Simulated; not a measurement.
We look at the surface energy of the Pb(111) slab, the mean of its two faces. Reaction: 8 Pb (fcc) → cell A.

A: a slab of Pb (fcc, Fm-3m) cut along (111), 8 atoms, hexagonal cell of 3.51 Å (10.6 Å²), symmetry P-3m1, 20.0 Å thick under 16 Å of vacuum, in-plane vectors held at the crystal's; planes from bottom to top: Pb × 8; all atoms within 0.5 Å of the crystal's sites, so no reconstruction; spin state with PBE: run without spin.

The program with PAW potentials; structures come from PBE+D3(BJ) relaxations, nuclei static, no net charge. The program runs with its default PAW set. Other levels take these structures. The lattices are those relaxed with PBE+D3(BJ), so at other levels the solids can be strained, which can shift their surface energies. PBE and r2SCAN were run with a dispersion term (D3(BJ) and D4), which is taken off here; the other levels were run without one. The runs are scalar-relativistic, without spin-orbit coupling.

Measured surface energy, not of this face alone: 0.59 J/m² (estimated from liquid surface tension; average face; sources disagree; as tabulated in arXiv:cond-mat/0110236). It is no value for one ideal face, so it sets the scale and ranks no level.

Problem. What do the levels (PBE, LDA, PBEsol, RPBE, r2SCAN) give beside the measured value?

Solution. 
| Functional | computed (J/m²) | computed less measured |
|---|---|---|
| PBE | 0.24 | -0.35 |
| LDA | 0.43 | -0.16 |
| PBEsol | 0.37 | -0.22 |
| RPBE | 0.13 | -0.46 |
| r2SCAN | 0.29 | -0.30 |

The levels span 0.30 J/m², from RPBE (0.13) to LDA (0.43).
